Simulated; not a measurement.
Defect migration in cubic BaZrO3: O vacancy, neutral cell. The step: one O atom jumps into the vacancy from a nearby O site; the atom moves 3.08 Å along (0.51, 0.52, 0.00) of the unit cell; the moving atom starts with neighbours Ba at 2.71; Zr at 2.10, Zr at 2.15 Å and ends with Zr at 2.08, Zr at 2.19 Å. A PBE band (plane-wave PAW, the Γ point alone, 60 host sites, 129 SCF runs with any check of the saddle's order, static, no finite-size correction) gives a forward barrier of 1.47 eV. The check of the saddle point's order was inconclusive. The charge state is imposed; whether it is stable for some Fermi level was not computed. Forms of the defect that were not tried may lie lower.

Single points at the band's start and saddle point can refine it. Rough cost of one point, in units of the band's mean SCF on the same machine:

| Level | Cost of one point |
|---|---|
| PBE, a 2×2×2 k-point mesh shifted by half a step | about 9 |
| r2SCAN at 500 eV, the Γ point alone | about 3 |

### Question
Which of these move the barrier by more than 0.1 eV, and how far does each move it?

### Answer
PBE, a 2×2×2 k-point mesh shifted by half a step: +0.14 eV; r2SCAN at 500 eV, the Γ point alone: +0.31 eV. Each functional is compared with PBE at the same k-points.

The program is a first-principles code.
